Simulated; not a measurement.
Consider MgS in the rock salt structure (space group Fm-3m, No. 225; a = 5.155 Å).

Levels (PAW): PBE-D3(BJ) (420 eV, no spin-orbit coupling); HSE06 (420 eV, without spin-orbit coupling).

Its gap is 2.85 eV with PBE-D3(BJ) and 3.87 eV with HSE06.

The change: a free-standing slab of 2 layers (4 atoms, 2 a layer) is cut normal to the stacking axis, with 15 Å of vacuum and the in-plane cell relaxed.

With PBE-D3(BJ) the gap becomes 3.42 eV.

Task: If the HSE06 correction stayed the same, what would the HSE06 gap be, and what does the HSE06 run give?

Result: A rigid correction of +1.02 eV gives 4.44 eV. The HSE06 run gives 4.46 eV, so the two effects roughly add.

Single points use the geometry relaxed with PBE-D3(BJ). The hybrid gap comes from the SCF mesh plus the semilocal run's edge points and a few special points and is an upper bound. No phonon test of stability was made. The base started in Pnma and relaxed to Fm-3m at this level.
